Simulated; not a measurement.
Cubic perovskite PbTiO₃ (cubic high-temperature phase), treated with PBEsol-D3(BJ) (PAW).

Settings: plane-wave cutoff 520 eV, 8×8×8 k mesh, Fermi–Dirac smearing 0.01 eV, no spin polarisation, scalar-relativistic PAW data made under PBE.

A third-order Birch–Murnaghan fit to the energies gives V0 = 11.820 Å³/atom, B0 = 199 GPa, B′ = 4.4.

```json
[
 {"V (Å³/atom)": "11.110", "P (GPa)": "14.17"},
 {"V (Å³/atom)": "11.346", "P (GPa)": "___"},
 {"V (Å³/atom)": "11.583", "P (GPa)": "4.22"},
 {"V (Å³/atom)": "11.819", "P (GPa)": "0.01"},
 {"V (Å³/atom)": "12.056", "P (GPa)": "-3.77"},
 {"V (Å³/atom)": "12.292", "P (GPa)": "___"},
 {"V (Å³/atom)": "12.528", "P (GPa)": "___"}
]
```

Q: Estimate the withheld pressures from this fit; the answers are the runs' own values.

A: 
- 11.346, P (GPa): 8.92
- 12.292, P (GPa): -7.16
- 12.528, P (GPa): -10.20

The formula P = (3/2) B0 (x^(7/3) − x^(5/3)) [1 + (3/4)(B′ − 4)(x^(2/3) − 1)] with x = V0/V meets the computed pressures within 0.04 GPa when these rounded values are put in.

Measured, for comparison: equilibrium volume per atom 12.14 Å³/atom (0 K, cubic phase extrapolated to 0 K; as tabulated in Bilc et al. (2008), arXiv:0805.0753). Computed (rounded) less measured: equilibrium volume per atom -2.6 %.

Note: the relaxation could not lower the start's symmetry, so the cell can be a saddle point above a distorted one.

Spin–orbit coupling is not included; it can shift volumes and moduli of such heavy elements.

Static lattice: no zero-point or thermal effects.

The program is a first-principles code.
